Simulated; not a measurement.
Surface energy of the (331) surface of alpha tin in its 1x1 cell, outermost plane spacing 0.38 Å in the ideal cut, worked from total energies, which count from the potentials' own zero.

The numbers are results of RPBE, at the PBE geometry (plane waves to 420 eV, PAW), not measurements.

Set-up: 14 atoms, 9.5 Å thick at the start (thin: gaps and levels are the slab's own); mesh 8x4x1; 0.1 eV smearing; dipole correction on; single point; on the structure that PBE left under its start's symmetry; no spin, no spin-orbit, no U.

```
quantity                                              value
-------------------------------------------  --------------
slab, Sn14                                   -84456.1457 eV
bulk cell, Sn2, on the slab's in-plane mesh  -12065.5957 eV
area of one face                                  48.291 Å²
```

What surface energy follows, as the mean over the slab's two faces?

the slab holds N = 7 bulk cells, so E(slab) − N·E(bulk) = 3.025 eV. Divided by 2A = 96.58 Å² this is 31.3 meV/Å², and with 1 eV/Å² = 16.02 J/m², γ = 0.50 J/m².
